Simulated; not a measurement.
The parent structure is LiOsO$_{3}$ (space group R3c, No. 161).

```xyz
10
Lattice="2.5148 1.4519 4.4063 -2.5148 1.4519 4.4063 0.0000 -2.9039 4.4063" Properties=species:S:1:pos:R:3 pbc="T T T"
Li     0.0000     0.0000     9.4518
Li     0.0000     0.0000     2.8423
Os     0.0000     0.0000     6.6098
Os     0.0000     0.0000     0.0002
O      0.6538    -1.4662     5.5394
O      0.9429     1.2993     5.5394
O     -1.5967     0.1669     5.5394
O     -0.9181    -1.2850     7.7426
O      1.5719    -0.1526     7.7426
O     -0.6538     1.4376     7.7426
```

Cartesian axes are those of the cell as printed.

The values are results of PBEsol (PAW; 420 eV plane waves; no spin-orbit coupling), not measurements.

For the base:

The pressure is 0.0 GPa and the band gap is zero. The shortest interatomic distance is 1.926 Å.

The change: uniaxial strain ε_xx = +3.35 %, all other strain components held at zero, atoms relaxed at fixed cell.

Problem. What does the calculation give for the pressure, band gap, shortest interatomic distance, energy relative to the base and largest internal atomic displacement after the change?

Solution. The pressure goes from zero to -5.2 GPa; the band gap is still zero; the shortest interatomic distance grows by 0.005 Å to 1.931 Å (now an Os–O bond; Li–O, the shortest in the base, lengthens to 1.957 Å or more); the energy rises by 9.5 meV/atom; the largest internal atomic displacement amounts to 0.069 Å.

Without a gap, the k-mesh and 0.05 eV smearing of these runs leave anisotropic stresses uncertain by several tenths of a GPa, and small strain energies with them. Each relaxation kept the symmetry of its starting cell; stability was not tested. The seeded moments were lost for the base. No Hubbard U is applied, and the spin state is the run's own (LiOsO3 without spin polarisation).
